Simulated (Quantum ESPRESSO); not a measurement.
A self-consistent single point of Ta₂O₅ (P2/m, 7 atoms in the cell) with Quantum ESPRESSO.

Level of theory: PBEsol, SSSP 1.1.2 efficiency (PBE) pseudopotentials (plane waves; Quantum ESPRESSO).

```yaml
crystal:
  lattice:
    - [3.84141, 0.00000, 0.00000]
    - [0.00000, 3.86272, 0.00000]
    - [-1.81894, 0.00000, 6.52896]
  atoms:
    - { symbol: Ta, position: [0.64953, 0.00000, 0.79131] }
    - { symbol: Ta, position: [0.35047, 0.00000, 0.20869] }
    - { symbol: O, position: [0.66212, 0.50000, 0.79833] }
    - { symbol: O, position: [0.33788, 0.50000, 0.20167] }
    - { symbol: O, position: [0.18976, 0.00000, 0.87062] }
    - { symbol: O, position: [0.81024, 0.00000, 0.12938] }
    - { symbol: O, position: [0.50000, 0.00000, 0.50000] }
```

Reference input (self-consistent single point, DFT, PBEsol, plane waves, GBRV 1.5 ultrasoft (PBESOL) pseudopotentials): ecutwfc = 40 Ry; ecutrho = 320 Ry; occupations = smearing; smearing = fd; degauss = 0.0036749 Ry; potentials = {Ta: ta_pbesol_v1.uspp.F.UPF, O: o_pbesol_v1.2.uspp.F.UPF}; K_POINTS = automatic 6 6 3 1 1 1; conv_thr = 1e-11 Ry; mixing_beta = 0.7. This run's input differs from it in these lines:

```diff
@@ -17,4 +17,4 @@
     ntyp = 2
-    ecutwfc = 40
-    ecutrho = 320
+    ecutwfc = 55
+    ecutrho = 440
     occupations = 'smearing'
@@ -22,2 +22,3 @@
     degauss = 0.0036749
+    input_dft = 'pbesol'
 /
@@ -28,4 +29,4 @@
 ATOMIC_SPECIES
-Ta   180.9479  ta_pbesol_v1.uspp.F.UPF
-O     15.9990  o_pbesol_v1.2.uspp.F.UPF
+Ta   180.9479  Ta_pbe_v1.uspp.F.UPF
+O     15.9990  O.pbe-n-kjpaw_psl.0.1.UPF
 ATOMIC_POSITIONS crystal
```

Log, with long lists cut:

```
     Self-consistent Calculation

     iteration #  1     ecut=    55.00 Ry     beta= 0.70

---- Real-time Memory Report at c_bands before calling an iterative solver
           633 MiB given to the printing process from OS
           130 MiB allocation reported by mallinfo(arena+hblkhd)
------------------

     negative rho (up, down):  1.960E-01 0.000E+00

     total energy              =    -488.34319101 Ry
     estimated scf accuracy    <       2.65879236 Ry

     iteration #  2     ecut=    55.00 Ry     beta= 0.70

---- Real-time Memory Report at c_bands before calling an iterative solver
   [... lines left out ...]
           726 MiB given to the printing process from OS
           149 MiB allocation reported by mallinfo(arena+hblkhd)
------------------

     negative rho (up, down):  2.003E-01 0.000E+00

     total energy              =    -489.76429304 Ry
     estimated scf accuracy    <          2.1E-10 Ry

     iteration # 15     ecut=    55.00 Ry     beta= 0.70

---- Real-time Memory Report at c_bands before calling an iterative solver
           726 MiB given to the printing process from OS
           149 MiB allocation reported by mallinfo(arena+hblkhd)
------------------

     negative rho (up, down):  2.003E-01 0.000E+00
     End of self-consistent calculation

     the Fermi energy is     8.1542 ev

!    total energy              =    -489.76429304 Ry
     estimated scf accuracy    <          7.2E-12 Ry
     smearing contrib. (-TS)   =      -0.00000000 Ry
     internal energy E=F+TS    =    -489.76429304 Ry

      -> PAW hartree energy AE =     136.19873893 Ry
      -> PAW hartree energy PS =    -135.54209176 Ry
      -> PAW xc energy AE      =     -81.95094789 Ry
      -> PAW xc energy PS      =      35.66787961 Ry
      -> total E_H with PAW    =     120.96687648 Ry
      -> total E_XC with PAW   =    -166.71473735 Ry

     convergence has been achieved in  15 iterations

     negative rho (up, down):  2.003E-01 0.000E+00

     Forces acting on atoms (cartesian axes, Ry/au):

   [... lines left out ...]
     Total force =     0.010155     Total SCF correction =     0.000003
   [... lines left out ...]

     negative rho (up, down):  2.003E-01 0.000E+00
          total   stress  (Ry/bohr**3)                   (kbar)     P=       -6.73
  -0.00005785   0.00000000  -0.00000330           -8.51        0.00       -0.48
   0.00000000  -0.00001655   0.00000000            0.00       -2.43        0.00
  -0.00000330   0.00000000  -0.00006287           -0.48        0.00       -9.25

   JOB DONE.
```

The run converged in 15 iterations. Against the reference run the pressure goes from -0.99 to -0.67 GPa, the largest force goes from 0.206 to 0.182 eV/Å and the gap on the mesh moves little (2.667 to 2.658 eV).

The starting cell comes from a database of computed structures (which also holds hypothetical and non-ambient phases and stackings), without a prior relaxation at this level. Spin-orbit coupling is off. The shifted mesh does not hold Γ, so a gap read on it misses any band edge there.

Cost on one core of a shared machine: roughly 3 min.
